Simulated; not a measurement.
Consider SnTe in the rock salt structure (space group Fm-3m, No. 225).

```yaml
crystal:
  lattice:
    - [0.00000, 3.18510, 3.18510]
    - [3.18510, 0.00000, 3.18510]
    - [3.18510, 3.18510, 0.00000]
  atoms:
    - { symbol: Te, position: [0.00000, 0.00000, 0.00000] }
    - { symbol: Sn, position: [0.50000, 0.50000, 0.50000] }
```

Calculations: Kohn–Sham DFT with the r2SCAN functional, run with PAW and 500 eV plane waves, no spin-orbit coupling.

Before the change:

The pressure is 0.0 GPa and the valley order is L along ⟨111⟩ 0.13 eV; a point along ⟨110⟩, about 0.6 Å⁻¹ from Γ 0.63 eV; a point along ⟨100⟩, about 0.3 Å⁻¹ from Γ 1.00 eV.

Modification: the cell is scaled by 0.9895 in all directions, atoms relaxed at fixed cell.

**Question.** How does this affect the pressure, energy relative to the base and valley order?

**Answer.** The pressure goes from zero to 1.5 GPa; the energy grows by 4.6 meV/atom; the valley order (the lowest conduction-band minima on the path, energy above the VBM, named in the base's zone) goes from L along ⟨111⟩ 0.13 eV; a point along ⟨110⟩, about 0.6 Å⁻¹ from Γ 0.63 eV; a point along ⟨100⟩, about 0.3 Å⁻¹ from Γ 1.00 eV to L along ⟨111⟩ 0.03 eV; a point along ⟨110⟩, about 0.6 Å⁻¹ from Γ 0.51 eV; a point along ⟨100⟩, about 0.3 Å⁻¹ from Γ 0.91 eV.

With Te present, leaving out spin-orbit coupling can change the band edges. The levels and masses belong to the bands next to the band gap. The cells carry an imposed strain or load. No phonon test of stability was made. The final runs are not spin-polarised. The compressed cell's gap at L, 0.03 eV, is smaller than the smearing width of 0.05 eV.
